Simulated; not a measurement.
Take MgI$_{2}$ in the CdI2 type structure (space group P-3m1, No. 164; a = 4.124 Å, c = 6.831 Å; layered, stacked along the Cartesian z axis) as the base. Axes: x lies along a and z along c of the hexagonal cell.

All numbers come from PBE-D3(BJ), PAW, 420 eV (scalar-relativistic without spin-orbit coupling).

Modification: every lattice vector is shortened by 1.00 %; the atoms relax in the strained cell.

Task: Predict the stress tensor and what it implies for the stiffness.

Result: Stress of the strained cell less that of the base (GPa, compression positive):
```
   0.74    0.00    0.00
   0.00    0.74    0.00
   0.00    0.00    0.39
```

Then B = −ΔP/(ΔV/V₀) with ΔV/V₀ = -0.0297 gives secant stiffness values (nonlinear terms included at this strain): B (at held cell shape, above the free-shape value) ≈ 21 GPa.

No phonon test of stability was made.
